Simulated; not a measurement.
The parent structure is MgTe in the zinc blende structure (space group F-43m, No. 216; a = 6.509 Å). Axes: x, y, z lie along the cube axes.

Calculations: Kohn–Sham DFT with the PBE functional, run with PAW and 420 eV plane waves, without spin-orbit coupling.

For the base:

The band gap is 2.33 eV and the valence-band top at Γ is 0.00, 0.00, 0.00 eV.

One thing is altered: the cell is compressed by 3.00 % along z with no lateral relaxation; the atoms relax in the strained cell.

Q: What happens to the hole mass?

A: The hole mass comes out as 0.20 mₑ along z, 0.86 mₑ across (at Γ).

Q: What happens to the band gap?

A: The band gap goes up by 0.077 eV to 2.40 eV.

Q: Predict the new valence-band top at Γ.

A: The valence-band top at Γ (three highest levels, from the VBM) changes from 0.00, 0.00, 0.00 eV to 0.00, -0.08, -0.08 eV.

Spin-orbit coupling, missing from the scalar runs, can matter with Te. Effective masses come from finite differences of ±0.01 Å⁻¹. No phonon test of stability was made.
